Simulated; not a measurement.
Start from CdS in the zinc blende structure (space group F-43m, No. 216; a = 5.8248 Å). Axes: x, y, z lie along the cube axes.

Calculations: PBEsol, PAW, 420 eV (without spin-orbit coupling), earlier PAW set.

Before the change:

| Item | Result |
|---|---|
| Band gap | 1.01 eV |

Perturbation: tensile biaxial strain of 4.19 % in the plane normal to [001], as in epitaxy on a mismatched substrate; the out-of-plane cell vector and the atoms relax.

Q: What does the calculation give for the hole mass and band gap after the change?

A: The hole mass is 0.10 mₑ out of plane, 0.77 mₑ in plane (at Γ); the band gap drops by 0.22 eV (1.01 eV → 0.79 eV).

Effective masses come from finite differences of ±0.01 Å⁻¹. No phonon test of stability was made.
